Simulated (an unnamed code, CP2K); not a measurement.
**One structure in several programs: Ba2HfS4 (I4/mmm, 7 atoms in the cell)**

Self-consistent single point.

```xyz
7
Lattice="-2.4432 2.4432 7.8290 2.4432 -2.4432 7.8290 2.4432 2.4432 -7.8290" Properties=species:S:1:pos:R:3 pbc="T T T"
Ba     0.0000     0.0000     5.6024
Ba     0.0000     0.0000    10.0556
Hf     0.0000     0.0000     0.0000
S      0.0000     2.4432     0.0000
S      2.4432     0.0000     0.0000
S      0.0000     0.0000    13.1314
S      0.0000     0.0000     2.5266
```

Shared settings, as the unnamed code writes them: kpoints.mp_grid.grid = 5 5 5; scf.occupations.method = fixed. Potentials and cutoffs stand in the table.

| code | model | pressure (GPa) | largest force (eV/Å) | gap on the mesh (eV) | cutoff |
|---|---|---|---|---|---|
| unnamed code | LDA (PW92), PAW files made with PBE | -1.80 | 0.173 | 0.754 | 420 eV |
| CP2K | LDA (Pade form), GPW, DZVP-MOLOPT-SR-GTH basis, GTH-PADE potentials (GTH_POTENTIALS) | -3.13 | 0.185 | 0.758 | grid 500 Ry |

Size of the force on each atom (eV/Å): Sizes of forces hide their directions: on S6 and S7 the two programs' forces are opposite, the unnamed code pushing these atoms away from their nearest Hf along the c axis and CP2K pulling them towards it.

```
code      Ba1    Ba2    Hf3     S4     S5     S6     S7
------  -----  -----  -----  -----  -----  -----  -----
unnamed  0.077  0.077  0.000  0.000  0.000  0.173  0.173
CP2K    0.028  0.028  0.000  0.000  0.000  0.185  0.185
```

Gaps are read on the mesh.

On the unnamed code's run: spin-orbit coupling is off.

The spread over the programs that give each value: pressure within 1.33 GPa; size of the largest force within 0.012 eV/Å (no agreement, as its direction is opposite); gap on the mesh within 0.004 eV.

CP2K uses small atom-centred bases, whose incompleteness enters pressures, forces and empty levels differently from a plane-wave cutoff. The unnamed code's pressure is given at a fixed set of plane waves, as the other plane-wave codes print theirs; with its correction for the finite basis it is -1.77 GPa.

The starting cell comes from a database of computed structures (which also holds hypothetical and non-ambient phases and stackings), without a prior relaxation at this level. Its lattice was rescaled by a random factor within 2.5 % of one.

Keys are those of the unnamed code.
